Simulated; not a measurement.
System: SrTiO₂F (model structure, started from the SrVO2H type, P4/mmm, No. 123, 5 atoms in the cell). Method: HSE06 (PAW).

From the output:

```
WARN output.stress: scf.exx.energy_threshold = 1e-6 eV is looser than the 5e-8 eV advised for a stress under a hybrid functional (1e-8 eV for each atom of the …
Crystal: 5 atoms, lattice volume = 61.743 Å³
Basis set: ecut = 460 eV, 1357 PW (Γ), exchange–correlation on 60×60×60 points (8 copies of the dense FFT grid, shifted against one another)
Bands: 26, of which v1, the nominal top of the filled ones, is band 21 counted from 1 (20 counted from 0)
Symmetry: 16 space group operations
Space group: P4/mmm (ITA 123), of the structure as read, at distance tolerance 4.0e-5 Å
k-points: 40 of 216
Initial density: superposition of atomic densities (chi_scale 0.1, normalization cell, long waves kept (reshape's long-wave potential 0.00 eV rms))
spin=Collinear: Kerker preconditioning applied to the charge; magnetization (m = ρ↑ − ρ↓) channel mixes plain (no charge-response kernel on spin).
SCF 1 converged in 20 iterations: F = -7994.516421 eV  dr2 = 6.39e-11
Crystal: 5 atoms, lattice volume = 61.743 Å³
Initial density: handed on by an earlier stage of this run
spin=Collinear: Kerker preconditioning applied to the charge; magnetization (m = ρ↑ − ρ↓) channel mixes plain (no charge-response kernel on spin).
Crystal: 5 atoms, lattice volume = 61.743 Å³
SCF 3 converged in 8 iterations: F = -7996.206981 eV  dr2 = 5.32e-11
Crystal: 5 atoms, lattice volume = 61.743 Å³
SCF 4 converged in 3 iterations: F = -7996.206982 eV  dr2 = 3.51e-10
Magnetization: 1.0000 μB (21.0000 up, 20.0000 down)
Free energy (F): -7996.206982 eV
Internal energy: -7996.206119 eV  (E = F + TS)
E sigma→0 (E₀):  -7996.206550 eV
Fermi energy:    13.090533 eV
--- Forces (eV/Å), atoms counted from 1 ---
  atom   1  Sr     0.00000000     0.00000000     0.00000000
  atom   2  Ti    -0.00000000     0.00000000     0.00000000
  atom   3  O      0.00000000     0.00000000     0.00000000
  atom   4  O      0.00000000     0.00000000     0.00000000
  atom   5  F     -0.00000000    -0.00000000     0.00000000
--- Stress (GPa, compression-positive) ---
        2.431612       0.000000       0.000000
        0.000000       2.431612       0.000000
        0.000000       0.000000       7.554950
  P = ⅓ Tr σ = 4.1394 GPa (41.394 kbar)
```

Task: Write an input file that could have produced this run (the log leaves some choices open).

Result: One answer among several that fit: 
Input:
```yaml
crystal:
  lattice:
    - [3.9430772403, 0.0, 0.0]
    - [0.0, 3.9430772403, 0.0]
    - [0.0, 0.0, 3.9711619557]
  atoms:
    - { symbol: Sr, position: [0.5, 0.5, 0.5], spin: 0.0 }
    - { symbol: Ti, position: [0.0, 0.0, 0.0], spin: 1.0 }
    - { symbol: O, position: [0.5, 0.0, 0.0], spin: 0.0 }
    - { symbol: O, position: [0.0, 0.5, 0.0], spin: 0.0 }
    - { symbol: F, position: [0.0, 0.0, 0.5], spin: 0.0 }
basis:
  ecutwfc: 460
  ecutrho_ratio: 4
  xc_grid: 2
kpoints:
  mp_grid: { grid: [6, 6, 6] }
hamiltonian:
  xc: hse06
  dispersion: none
  pseudopotentials: { kind: paw }
scf:
  occupations: { method: fermi_dirac, width: 0.05 }
  convergence: { dr2_threshold: 0.0000000005 }
output:
  forces: true
  stress: true
  eigenvalues: true
magnetization:
  spin_polarized: true
```

The PAW data were made under PBE.

The run is spin-polarised with parallel starting moments, which need not be the measured order.

Note: the magnetic order was assumed, not searched for or taken from measurement. Note: the run warned that the count of filled bands differs between k points. Note: this HSE06 run has no gap on its 6×6×6 mesh. Note: the relaxation could raise the start's symmetry but not lower it, so the cell can be a saddle point. Note: cell and atoms aren't relaxed at this level (pressure 4.1 GPa).

Cost on a shared machine: about 4 core-minutes (a rough figure).

A model structure was made by putting elements into a prototype or built by hand; it is no filed structure, need not be a known phase, and can be a saddle point held by its symmetry.
